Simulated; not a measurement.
CdO in the rock salt type, held in plane at the (001) lattices named and relaxed along the normal at PBE; tensile side. Left out are strains over 5 %, unequal in-plane strains and gaps under 0.1 eV.

Methods: PBE (plane waves to 420 eV, PAW); HSE06 with spin-orbit coupling (plane waves to 420 eV, PAW). Geometries and values that name no level are of the first. Values not marked SOC have no spin–orbit coupling; PBE gaps are too small against experiment. HSE06 ran on meshes of its own (5×5×4); its edges and gaps are taken over the mesh and over extra points off it, mostly where PBE has its edges.

```csv
in-plane lattice of,in-plane strain (%),HSE06+SOC gap (eV)
CaO -1 %,0.3200,0.77
CdO +1 %,1.000,0.72
CaO,1.330,0.69
CdO +2 %,2.000,withheld
CaO +3 %,4.370,0.55
```

**Question.** Fit y = a + b x to the rows shown by least squares, with x the second column and y the third, and predict the withheld row.

**Answer.** The fit gives a = 0.774 and b = -0.0522, with a root-mean-square miss of 0.010 on the rows shown. At x = 2.000 it predicts 0.67; the run gives 0.65, a miss of +0.02.
